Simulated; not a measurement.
SrF2 (0 0 1) on zinc-blende GaAs (0 0 1) (film strained to the substrate, started from cuts of the bulks and a machine-learned relaxation; metallic at this level, with no gap by band count; slabs As6Ga5 and F8Sr4, which can lie off the formulas)

A periodic stack without vacuum, SrF2 (0 0 1) on zinc-blende GaAs (0 0 1) (film strained to the substrate, started from cuts of the bulks and a machine-learned relaxation; metallic at this level, with no gap by band count; slabs As6Ga5 and F8Sr4, which can lie off the formulas): substrate slab As6Ga5, film F8Sr4, surface cells [[1, 0], [1, 1]] and [[1, 0], [1, 1]], film strained by -1.9 and -1.9 %, outermost planes As/As and F/Sr as cut, which need not be the usual terminations and can put a slab off its formula.

The start was prepared with a machine-learned potential, and the result is one local minimum, with the in-plane cell held and forces under 0.04 eV/Å; the film can end far from its bulk form.

Level used: PBE (plane waves to 420 eV, PAW). Spin–orbit coupling is left out; PBE gaps are too small against experiment. The k-point mesh is 6×6×1, the Fermi–Dirac width 0.05 eV.

interface area: 16.5 Å²
period: 28.18 Å
heights between the nearest atoms of the two slabs at the two interfaces: 1.53 and 1.85 Å
As–Sr contacts across the interfaces within 1.22 times the sum of covalent radii: 4, mean 3.42 Å
As–F contacts across the interfaces within 1.22 times the sum of covalent radii: 1, mean 1.88 Å
PBE gap of the stack on the mesh, by band count: none or nearly none, so that the stack is metallic at this level
two interfaces: unlike
spin-polarised check at this geometry: falls back to no moment
band offsets: not given, since the film is too thin to average or its bulk reference is missing

```xyz
23
Lattice="4.0634 -0.0004 0.0501 -0.0003 4.0630 -0.0359 -0.3114 -1.2802 28.1875" Properties=species:S:1:pos:R:3 pbc="T T T"
As     0.3248     2.0892     3.7696
As     2.3901     0.0341     0.8881
As     0.2595     2.1282     9.5024
As     2.3239     0.0811     6.6753
As     0.1981     1.4511    15.1042
As     2.2601     0.1756    12.4303
Ga     0.3095     0.0701     5.2067
Ga     2.3741     2.0779     2.3295
Ga     0.2455     0.1059    10.9548
Ga     2.3084     2.1244     8.0854
Ga     2.2462     2.2577    13.8883
F      0.1478     2.7364    19.7534
F      2.1786     0.7034    19.9888
F      2.2111     0.6644    17.1252
F      0.1828     2.5497    16.6252
F      0.0798     2.7902    25.7563
F      2.1119     0.7592    25.8596
F      2.1428     0.7323    22.9059
F      0.1135     2.7630    22.7870
Sr     0.1300     0.7169    21.2756
Sr     2.1968     2.7159    18.3108
Sr     0.0646     0.7713    27.1827
Sr     2.1291     2.7754    24.2541
```
